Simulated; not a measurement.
Cell and atoms of molten gallium oxide (Ga₂₄O₃₆): The frame is taken from the liquid, at a set temperature of 2400 K (mean kinetic temperature of the stretch 2649 K), run with the CHGNet potential and a short-range wall. O atoms were pushed apart under 1.9 Å during the dynamics, to hinder bonds among them. The volume is set by the preparation, not predicted. It is a model cell: composition and starting density were chosen by hand, and all elements were melted together. Levels lie close to the Fermi energy in this frame, and no moments were tried. The stretch lasted under a few ps.

```
Ga2O3
1.0
    9.30639     0.00000     0.00000
    0.00000     9.30639     0.00000
    0.00000     0.00000     9.30639
Ga O
24 36
Direct
  0.73705   0.30298   0.04922
  0.74809   0.00629   0.33058
  0.62988   0.78789   0.16343
  0.82682   0.97170   0.87382
  0.96299   0.32795   0.23565
  0.26525   0.29171   0.79624
  0.56341   0.84498   0.74769
  0.52292   0.26387   0.30317
  0.24404   0.45851   0.13396
  0.53221   0.10840   0.02257
  0.28860   0.93230   0.54645
  0.22820   0.22366   0.44307
  0.73467   0.59680   0.94971
  0.29056   0.91261   0.95738
  0.08655   0.19875   0.98671
  0.06673   0.70323   0.30586
  0.51053   0.65810   0.47229
  0.00516   0.45805   0.54212
  0.71758   0.42664   0.63728
  0.94793   0.98251   0.50971
  0.63164   0.09222   0.62071
  0.29271   0.95553   0.28378
  0.32365   0.55647   0.73978
  0.05788   0.68841   0.85166
  0.15586   0.29739   0.12897
  0.80558   0.05120   0.62728
  0.33202   0.77898   0.44293
  0.80527   0.88633   0.19261
  0.25967   0.75815   0.86335
  0.14001   0.06250   0.54507
  0.92378   0.06040   0.31340
  0.63239   0.05586   0.84413
  0.35363   0.33754   0.30232
  0.57236   0.48154   0.50741
  0.42908   0.98042   0.67369
  0.07204   0.23952   0.81056
  0.36692   0.09965   0.40702
  0.56487   0.61002   0.08449
  0.61804   0.12268   0.40566
  0.67625   0.81024   0.91694
  0.60178   0.27927   0.69521
  0.34611   0.13029   0.92499
  0.02468   0.28571   0.44352
  0.76248   0.40535   0.88016
  0.30131   0.36520   0.63383
  0.63106   0.78023   0.36608
  0.55261   0.26012   0.08626
  0.14317   0.58575   0.69555
  0.92930   0.61564   0.97590
  0.74458   0.35438   0.23792
  0.00489   0.89551   0.82800
  0.21510   0.01129   0.11868
  0.88510   0.13496   0.02067
  0.47723   0.96465   0.17343
  0.02152   0.80614   0.47902
  0.85432   0.54898   0.61804
  0.29204   0.44416   0.92940
  0.98932   0.53960   0.35310
  0.48178   0.65252   0.72882
  0.21602   0.63906   0.14601
```

All values below come from PBE, scalar-relativistic without spin-orbit coupling (plane waves to 420 eV, PAW). Sampling: the zone centre alone; Fermi-Dirac width 0.1 eV; no spin polarisation. One k-point is coarse where levels lie close to the Fermi energy, as here: forces can move by some tenths of an eV/Å on a denser mesh.

**Question.** What static pressure (without the ions' kinetic part) does the frame have on this sampling and cutoff?

**Answer.** 4.15 GPa

**Question.** Which atoms bear the largest forces, and how large is the r.m.s. force component?

**Answer.** Ga10 (13.21 eV/Å along [-0.31, -0.85, -0.43]), O47 (9.94 eV/Å along [0.01, 0.87, 0.49]), Ga21 (6.64 eV/Å along [-0.82, 0.57, 0.04]), O26 (4.97 eV/Å along [0.89, -0.46, 0.08]), O25 (4.93 eV/Å along [-0.76, -0.27, 0.59]), O60 (4.43 eV/Å along [-0.41, 0.75, 0.52]), O59 (4.37 eV/Å along [0.77, 0.51, -0.37]), O31 (4.25 eV/Å along [0.76, 0.49, 0.43]). The r.m.s. component is 2.01 eV/Å.
